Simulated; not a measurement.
Effect of H → C on NbH2

Start from NbH$_{2}$ in the CdI2 type structure (space group P-3m1, No. 164; a = 3.0054 Å, c = 3.2940 Å).

Modification: full substitution H → C; the structure is relaxed again.

Computed with PBE-D3(BJ), spin-orbit coupling left out. k-mesh 16×16×13 (Γ-centred); smearing 0.05 eV (Fermi–Dirac), for the changed cell.

The volume per atom grows by 2.77 Å³ (8.59 Å³ → 11.36 Å³) and the density decreases by 0.42 g/cm³ to 5.70 g/cm³. The lattice parameter a grows by 0.271 Å, from 3.005 Å to 3.276 Å and the c/a ratio grows by 0.023, from 1.096 to 1.119. The space group remains P-3m1 (No. 164) and the band gap remains zero.

A substituted structure can be a hypothetical phase: it was relaxed in the symmetry of its start and not tested for stability. Both NbH2 and NbC2 were run without spin polarisation, though both have an odd electron count. The base is a generated model structure; NbH2 need not exist in this form.
